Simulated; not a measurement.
# Monolayer 1H WS2 under -2 % biaxial strain

Level of theory: HSE06, at the PBE geometry (plane waves to 420 eV, PAW).

Set-up: 3 atoms; mesh 6x6x1; 0.025 eV smearing; dipole correction on; single point; on the structure that PBE left under its start's symmetry; no spin, no spin-orbit, no U.

```json
{
 "gap_of_the_slab_on_its_k_mesh": "2.50 eV",
 "highest_filled_level_below_the_top_vacuum_level": "6.04 eV",
 "cost": "about 100 core-seconds (a rough figure)"
}
```
